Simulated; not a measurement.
**Monolayer 1H WSe2 under -4 % biaxial strain**

All values below come from PBE (plane waves to 420 eV, PAW).

Slab: 3 atoms; k 12x12x1, smearing 0.025 eV, dipole-corrected; all atoms relaxed; symmetry of the start imposed; no spin, no spin-orbit, no U.

| Quantity | Result |
|---|---|
| gap of the slab on its k-mesh | 1.46 eV |
| highest filled level below the top vacuum level | 4.94 eV |
| energy released by relaxation | 0.048 eV |
| cost | very roughly 15 core-seconds |
